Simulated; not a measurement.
Start of a relaxation of (MgO)12/(TaN)8 rock salt (001) superlattice on MgO (TaN held in this type, which need not be the stable form):

```xyz
40
Lattice="3.0078 0.0000 0.0000 0.0000 3.0078 0.0000 0.0000 0.0000 43.6931" Properties=species:S:1:pos:R:3 pbc="T T T"
Mg     0.0000     0.0000     0.0000
O      1.5039     1.5039     0.0000
Mg     1.5039     1.5039     2.1268
O      0.0000     0.0000     2.1268
Mg     0.0000     0.0000     4.2536
O      1.5039     1.5039     4.2536
Mg     1.5039     1.5039     6.3804
O      0.0000     0.0000     6.3804
Mg     0.0000     0.0000     8.5072
O      1.5039     1.5039     8.5072
Mg     1.5039     1.5039    10.6340
O      0.0000     0.0000    10.6340
Mg     0.0000     0.0000    12.7608
O      1.5039     1.5039    12.7608
Mg     1.5039     1.5039    14.8876
O      0.0000     0.0000    14.8876
Mg     0.0000     0.0000    17.0144
O      1.5039     1.5039    17.0144
Mg     1.5039     1.5039    19.1412
O      0.0000     0.0000    19.1412
Mg     0.0000     0.0000    21.2680
O      1.5039     1.5039    21.2680
Mg     1.5039     1.5039    23.3948
O      0.0000     0.0000    23.3948
Ta     0.0000     0.0000    25.5940
N      1.5039     1.5039    25.5940
Ta     1.5039     1.5039    27.8654
N      0.0000     0.0000    27.8654
Ta     0.0000     0.0000    30.1368
N      1.5039     1.5039    30.1368
Ta     1.5039     1.5039    32.4082
N      0.0000     0.0000    32.4082
Ta     0.0000     0.0000    34.6797
N      1.5039     1.5039    34.6797
Ta     1.5039     1.5039    36.9511
N      0.0000     0.0000    36.9511
Ta     0.0000     0.0000    39.2225
N      1.5039     1.5039    39.2225
Ta     1.5039     1.5039    41.4939
N      0.0000     0.0000    41.4939
```

The numbers are results of PBE (plane waves to 420 eV, PAW), not measurements. No spin–orbit coupling; the runs are not spin-polarised. Its k-point mesh 12×12×1, Fermi–Dirac width 0.05 eV.

Held fixed: cell quantities a, b, angles; free forces relaxed under 0.02 eV/Å.

Question: What does it relax into, and how much energy is released?

Answer: The energy falls by 3.012 eV, and the end has space group P4/nmm, which the start had and the run cannot lower.

```xyz
40
Lattice="3.0078 0.0000 0.0000 0.0000 3.0078 0.0000 0.0000 0.0000 45.1869" Properties=species:S:1:pos:R:3 pbc="T T T"
Mg     0.0000     0.0000     0.4078
O      1.5039     1.5039     0.3875
Mg     1.5039     1.5039     2.5265
O      0.0000     0.0000     2.5299
Mg     0.0000     0.0000     4.6552
O      1.5039     1.5039     4.6544
Mg     1.5039     1.5039     6.7810
O      0.0000     0.0000     6.7811
Mg     0.0000     0.0000     8.9075
O      1.5039     1.5039     8.9075
Mg     1.5039     1.5039    11.0341
O      0.0000     0.0000    11.0341
Mg     0.0000     0.0000    13.1607
O      1.5039     1.5039    13.1607
Mg     1.5039     1.5039    15.2872
O      0.0000     0.0000    15.2872
Mg     0.0000     0.0000    17.4137
O      1.5039     1.5039    17.4136
Mg     1.5039     1.5039    19.5395
O      0.0000     0.0000    19.5403
Mg     0.0000     0.0000    21.6682
O      1.5039     1.5039    21.6648
Mg     1.5039     1.5039    23.7869
O      0.0000     0.0000    23.8072
Ta     0.0000     0.0000    26.2389
N      1.5039     1.5039    25.8986
Ta     1.5039     1.5039    28.2494
N      0.0000     0.0000    28.5794
Ta     0.0000     0.0000    31.0070
N      1.5039     1.5039    30.4427
Ta     1.5039     1.5039    33.3100
N      0.0000     0.0000    33.8490
Ta     0.0000     0.0000    36.0717
N      1.5039     1.5039    35.5327
Ta     1.5039     1.5039    38.3747
N      0.0000     0.0000    38.9389
Ta     0.0000     0.0000    41.1323
N      1.5039     1.5039    40.8022
Ta     1.5039     1.5039    43.1427
N      0.0000     0.0000    43.4830
```
